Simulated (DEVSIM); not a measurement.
System: Au/ZrO2/n-GaAs capacitor, at 250 K.

Layer 1 from the left is ZrO2, thickness (nm) 14.0. Layer 2 from the left is GaAs, thickness (nm) 2400, Nd (cm⁻³) 7.5e16.

Metal gate on the left, work function 5.1 eV. Fixed charge at the semiconductor interface -3.6e11 cm⁻² (in units of +e); interface traps 2.7e11 cm⁻² eV⁻¹, uniform in energy, neutral level at 0.3 of the gap above the valence band.

The device is made up for the run: typed textbook-type constants, with dimensions and the other settings drawn at random. Values at 300 K; Nc and Nv go as T^1.5, mobilities as T to minus their exponent, the gap by Varshni's rule with the affinity fixed.

ZrO2: gap (eV) 5.7, affinity (eV) 2.6, permittivity 25. GaAs: gap (eV) 1.424, affinity (eV) 4.07, permittivity 12.9, Nc (cm⁻³) 4.7e17, Nv (cm⁻³) 9e18, Varshni α (eV/K) 0.000541, Varshni β (K) 204.

Model (solved in DEVSIM): 1D Poisson equation in equilibrium, Boltzmann statistics, complete ionisation; no quantum confinement or tunnelling. Metal contacts follow the ideal Schottky-Mott rule: no Fermi-level pinning, no interface dipoles.

Question: What does the simulation give for the threshold voltage (band bending 2φF), the flat-band voltage, the minimum of the low-frequency capacitance?

Answer: threshold voltage (band bending 2φF) -0.41 V; flat-band voltage 1.06 V; minimum of the low-frequency capacitance 0.111 μF/cm².
